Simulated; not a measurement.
Si (P6₃/mmc, No. 194, 4 atoms in the cell; start mp-165; another form than the element's usual one) was calculated with G0W0@HSE06 (unnamed code hard PAW, contour deformation).

The same calculation (at the PBEsol cell, 20.056 Å³/atom) with different numerical settings; throughout: k mesh 3×3×2:

```json
[
 {"run": "1", "response cutoff (eV)": "100", "empty bands": "335", "quasiparticle gap on the mesh (eV)": "1.439", "quasiparticle gap at Γ (eV)": "1.901", "rough time": "3 core-min"},
 {"run": "2", "response cutoff (eV)": "150", "empty bands": "615", "quasiparticle gap on the mesh (eV)": "1.501", "quasiparticle gap at Γ (eV)": "1.946", "rough time": "10 core-min"},
 {"run": "3", "response cutoff (eV)": "200", "empty bands": "947", "quasiparticle gap on the mesh (eV)": "1.524", "quasiparticle gap at Γ (eV)": "1.963", "rough time": "20 core-min"},
 {"run": "4", "response cutoff (eV)": "250", "empty bands": "1323", "quasiparticle gap on the mesh (eV)": "1.536", "quasiparticle gap at Γ (eV)": "1.971", "rough time": "40 core-min"},
 {"run": "5", "response cutoff (eV)": "300", "empty bands": "1739", "quasiparticle gap on the mesh (eV)": "1.543", "quasiparticle gap at Γ (eV)": "1.976", "rough time": "70 core-min"}
]
```

In the column quasiparticle gap on the mesh (eV) the first row differs from the last by -0.104 and the next to last by -0.007.

The last row is no converged limit: other settings stay fixed. Above all, the coarse k mesh leaves out the point M, where hexagonal silicon has its conduction band minimum, so the gap on the mesh lies well above the crystal's indirect gap. The rows show only the effect of the response cutoff and the empty bands, raised together.

Note: GW on a hybrid start was not checked against another program.

A start named mp-… is a Materials Project structure, which need not be a measured phase.
